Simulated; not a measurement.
Start of a relaxation of In-slab on GaN-ML (a run towards one local minimum of the spacing) (with Ga/N of the lower layer towards In of the upper; GaN-ML a predicted or substrate-bound sheet, here free; layers strained to one cell):

```
CELL_PARAMETERS angstrom
      3.20705     0.00000     0.00000
     -1.60352     2.77738     0.00000
      0.00000     0.00000    29.24100
ATOMIC_POSITIONS crystal
  Ga 0.33333 0.66667 0.30779
  N  0.66666 0.33333 0.30779
  In 0.66666 0.33333 0.41380
  In 0.00000 0.00000 0.50660
  In 0.33333 0.66667 0.59940
  In 0.66666 0.33333 0.69220
```

Method: PBE (plane waves to 420 eV, PAW). Scalar-relativistic, without spin–orbit coupling. Its k-point mesh 15×15×1, Fermi–Dirac width 0.05 eV. A dipole correction is on.

Without a dispersion term the force test is met over a range of spacings. Held fixed: the whole cell; x and y of atoms 5, 6 are held; free forces relaxed under 0.012 eV/Å.

Q: What does it relax into, and how much energy is released?

A: The energy falls by 0.113 eV, and the end has space group P3m1, which the start had and the run cannot lower; the largest move of an atom within the cell is 0.636 Å (In6).

```
CELL_PARAMETERS angstrom
      3.20705     0.00000     0.00000
     -1.60352     2.77738     0.00000
      0.00000     0.00000    29.24100
ATOMIC_POSITIONS crystal
  Ga 0.33333 0.66667 0.29038
  N  0.66667 0.33333 0.28932
  In 0.66667 0.33333 0.40941
  In 0.00000 0.00000 0.51172
  In 0.33333 0.66667 0.61280
  In 0.66667 0.33333 0.71395
```
